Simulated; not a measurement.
Input:

```yaml
crystal:
  lattice:
    - [3.84312, 0.00000, 0.00000]
    - [0.00000, 10.71818, 0.00000]
    - [0.00000, 0.00000, 4.54094]
  atoms:
    - { symbol: Sn, position: [0.75000, 0.38775, 0.64289] }
    - { symbol: Sn, position: [0.25000, 0.11225, 0.14289] }
    - { symbol: Sn, position: [0.25000, 0.61225, 0.35711] }
    - { symbol: Sn, position: [0.75000, 0.88775, 0.85711] }
    - { symbol: S, position: [0.75000, 0.64458, 0.96945] }
    - { symbol: S, position: [0.25000, 0.85542, 0.46945] }
    - { symbol: S, position: [0.25000, 0.35542, 0.03055] }
    - { symbol: S, position: [0.75000, 0.14458, 0.53055] }
```

No spin polarisation.

Computed with an electronic-structure code, PBE-D3(BJ), PAW, cutoff 420 eV, no SOC, earlier PAW set. k-mesh 8×3×8 (Γ-centred); smearing 0.05 eV (Fermi–Dirac).

Task: What pressure (mean of the normal stresses, compression positive) does the calculation give?

Result: 1.59 GPa.

Task: Predict the band gap.

Result: 0.52 eV.

Task: What is the computed smallest direct gap?

Result: 0.66 eV.

The cells carry an imposed strain or load. No phonon test of stability was made. The cell was made from SnS in the GeS type structure (space group Pnma, No. 62) by this change: biaxial strain −3.92 %, plane normal [001], relaxed out of plane.
